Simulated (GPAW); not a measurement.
**How a calculation on K₃TaCl₆ (Fm-3m, 10 atoms in the cell) responds to its settings**

```yaml
crystal:
  lattice:
    - [0.00000, 5.43303, 5.43303]
    - [5.43303, 0.00000, 5.43303]
    - [5.43303, 5.43303, 0.00000]
  atoms:
    - { symbol: K, position: [0.75000, 0.75000, 0.75000] }
    - { symbol: K, position: [0.25000, 0.25000, 0.25000] }
    - { symbol: K, position: [0.50000, 0.50000, 0.50000] }
    - { symbol: Ta, position: [0.00000, 0.00000, 0.00000], spin: 1.0 }
    - { symbol: Cl, position: [0.77255, 0.22745, 0.22745] }
    - { symbol: Cl, position: [0.22745, 0.77255, 0.77255] }
    - { symbol: Cl, position: [0.22745, 0.77255, 0.22745] }
    - { symbol: Cl, position: [0.77255, 0.22745, 0.77255] }
    - { symbol: Cl, position: [0.22745, 0.22745, 0.77255] }
    - { symbol: Cl, position: [0.77255, 0.77255, 0.22745] }
```
(The spins are starting values, not results.)

Base run A: LDA (Perdew-Wang 92), GPAW PAW datasets LDA (gpaw-data 1.0.1) (GPAW 25.7.0), self-consistent single point.

Its settings: spinpol = true; mode = pw; ecut = 600 eV; xc = LDA; kpts = 4 4 4; mesh shift (steps) = 0 0 0; occupations.name = methfessel-paxton; occupations.width = 0.272 eV; occupations.order = 0; nbands = -14; convergence.density = 1e-05 e/electron; symmetry.symmorphic = false; symmetry.tolerance = 0.0005; maxiter = 100.

The starting cell comes from a database of computed structures (which also holds hypothetical and non-ambient phases and stackings), without a prior relaxation at this level. With one magnetic atom in the cell only a parallel order is possible. Cubic symmetry was kept, which spreads the two Ta 5d electrons evenly over three t2g orbitals: run G has no gap despite its large U. States with orbital order or a distorted lattice, which may lie lower, weren't tried, and spin–orbit coupling is left out.

Total energies depend on the potentials, the functional and any Hubbard or dispersion term, so they are compared only between runs that share all of them.

Runs:
- B: setups: default → {Ta: :d,1.0} [LDA (Perdew-Wang 92)+U]
- C: setups: default → {Ta: :d,2.0} [LDA (Perdew-Wang 92)+U]
- D: setups: default → {Ta: :d,3.0} [LDA (Perdew-Wang 92)+U]
- E: setups: default → {Ta: :d,4.0} [LDA (Perdew-Wang 92)+U]
- F: setups: default → {Ta: :d,5.0} [LDA (Perdew-Wang 92)+U]
- G: setups: default → {Ta: :d,6.0} [LDA (Perdew-Wang 92)+U]
- H: setups: default → {Ta: :d,7.0} [LDA (Perdew-Wang 92)+U]

```
run  pressure (GPa)  largest force (eV/Å)  size of the net moment (μB/atom)
---  --------------  --------------------  --------------------------------
A             -2.99                 0.341                              0.20
B             -2.72                 0.231                              0.20
C        (withheld)                 0.119                              0.20
D             -2.15                 0.000                              0.20
E        (withheld)                 0.124                              0.20
F             -1.51                 0.256                              0.20
G             -1.15                 0.401                              0.20
H             -0.73                 0.570                              0.20
```

Q: Fill in the missing entries.

A: 
- C, pressure (GPa): -2.45
- E, pressure (GPa): -1.85
